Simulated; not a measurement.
Base system: ZnCu in the CsCl type structure (space group Pm-3m, No. 221; a = 2.964 Å; relaxed with 0.1 eV smearing). Axes: x, y, z lie along the cube axes.

Computed with PBE, PAW, 420 eV (no SOC).

Before the change:

```
Property           Result
---------------  --------
Volume per atom  13.02 Å³
```

Modification: tensile biaxial strain of 1.67 % in the plane normal to [111], as in epitaxy on a mismatched substrate; the out-of-plane cell vector and the atoms relax.

Task: What does the calculation give for the volume per atom after the change?

Result: The volume per atom increases by 0.34 Å³, from 13.02 Å³ to 13.36 Å³.

Whether these cells are dynamically stable was not tested. The final runs are not spin-polarised.
